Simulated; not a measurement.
Base system: PbTe in the rock salt structure (space group Fm-3m, No. 225; a = 6.569 Å). Axes: x, y, z lie along the cube axes.

Computed with DFT with PBE, PAW potentials and a 420 eV plane-wave cutoff, without spin-orbit coupling.

Strains are applied to the cell and any free atomic positions relax; under biaxial strain the out-of-plane vector relaxes too.

One change was made to it. Results:

| quantity | base | after |
|---|---|---|
| band gap | 0.83 eV | 0.42 eV |
| energy relative to the base (free energy F) | 0 meV/atom | +8.2 meV/atom |

Which change produced these results?
(A) biaxial strain −1.67 %, plane normal [111], relaxed out of plane
(B) biaxial strain −0.42 %, plane normal [111], relaxed out of plane
(C) biaxial strain −2.08 %, plane normal [111], relaxed out of plane
(D) biaxial strain −2.50 %, plane normal [111], relaxed out of plane

D, biaxial strain −2.50 %, plane normal [111], relaxed out of plane. For comparison, the band gap in the other runs: biaxial strain −0.42 %, plane normal [111], relaxed out of plane gives 0.77 eV; biaxial strain −2.08 %, plane normal [111], relaxed out of plane gives 0.50 eV; biaxial strain −1.67 %, plane normal [111], relaxed out of plane gives 0.58 eV.

With Pb and Te present, leaving out spin-orbit coupling can change the band edges. Whether these cells are dynamically stable was not tested.
